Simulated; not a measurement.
## A computed series for InP: response to strain and stress

The reference is InP in the zinc blende structure (space group F-43m, No. 216; a = 5.9595 Å). Axes: x, y, z lie along the cube axes.

Atoms relax in every strained cell; under biaxial strain the out-of-plane vector relaxes, under stress the whole cell.

All numbers come from PBE/PAW, no spin-orbit coupling.

Notes on the quantities. energy relative to the base: free energy F; electron mass: principal values.

```csv
case,energy relative to the base,band gap,space group,electron mass
base,0 meV/atom,0.44 eV,F-43m (No. 216),0.037 mₑ
"biaxial strain −2.22 %, plane normal [001]",+7.2 meV/atom,0.48 eV,I-4m2 (No. 119),"0.040, 0.040, 0.052 mₑ"
"biaxial strain −1.70 %, plane normal [111]",+6.3 meV/atom,0.50 eV,R3m (No. 160),"0.045, 0.045, 0.047 mₑ"
isotropic strain −4.11 %,+87 meV/atom,1.13 eV,F-43m (No. 216),0.084 mₑ
isotropic strain −2.32 %,+26 meV/atom,0.83 eV,F-43m (No. 216),0.064 mₑ
isotropic strain +0.69 %,+2.1 meV/atom,0.33 eV,F-43m (No. 216),0.028 mₑ
uniaxial strain ε_xx = +1.56 %,+1.7 meV/atom,0.33 eV,I-4m2 (No. 119),"0.029, 0.029, 0.033 mₑ"
uniaxial strain ε_yy = +4.13 %,+12 meV/atom,0.15 eV,I-4m2 (No. 119),–
tensor shear ε_xz = +1.42 %,+2.8 meV/atom,0.35 eV,Imm2 (No. 44),"0.033, 0.037, 0.039 mₑ"
tensor shear ε_yz = −0.50 %,+0.3 meV/atom,0.41 eV,Imm2 (No. 44),–
```

Effective masses come from finite differences of ±0.01 Å⁻¹. Relaxations can't break the symmetry they start with, and stability was not tested. The cell may lie outside the range where this phase exists. Whether a small gap is open or closed can change with the level of theory.
